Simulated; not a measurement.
Cu on the 1x1 (110) surface of zinc-blende InP (cut with top plane In + P), one in a 1x1 cell, started at the site 'top In'

Host crystal: zinc-blende InP, with a band gap (PBE, scalar-relativistic without spin-orbit coupling).

Method: PBE (plane waves to 420 eV, PAW).

Model: 11-atom slab, 8.9 Å thick at the start under the adsorbate (thin: gaps and levels are the slab's own), 6x4x1 mesh, Fermi-Dirac 0.01 eV, dipole correction, 4 atoms held, the rest relaxed; start symmetry kept, larger cells not searched; spin-polarised, no spin-orbit, no U, no dispersion correction. The slab shows no gap over 0.04 eV on its mesh. The starting moment vanished. At the end it is bonded to In + 2 P. In PBE it is, or lies within 0.03 eV of, the lowest of the starts that converged.

```yaml
energy of the end state, in which the adsorbate rearranged the host, against an atom of fcc Cu: 0.91 eV
work_function_of_the_top_face: 4.54 eV
change_of_the_step_from_the_bottom_to_the_top_vacuum_level_against_the_clean_slab: -0.37 eV
energy_released_by_relaxation: 1.82 eV
height of the binding atom over the mean of the host atoms within 0.3 Å of the top one: 0.453 Å
largest_move_of_a_host_atom: 1.05 Å
caution: the host itself rearranges in this cell, so the energy holds part of a reconstruction
note: in the relaxation the adsorbate left its starting site by 2.0 Å
cost: very roughly 40 core-minutes
```

A negative adsorption energy means that the adsorbate is more stable on the surface than in its reference.
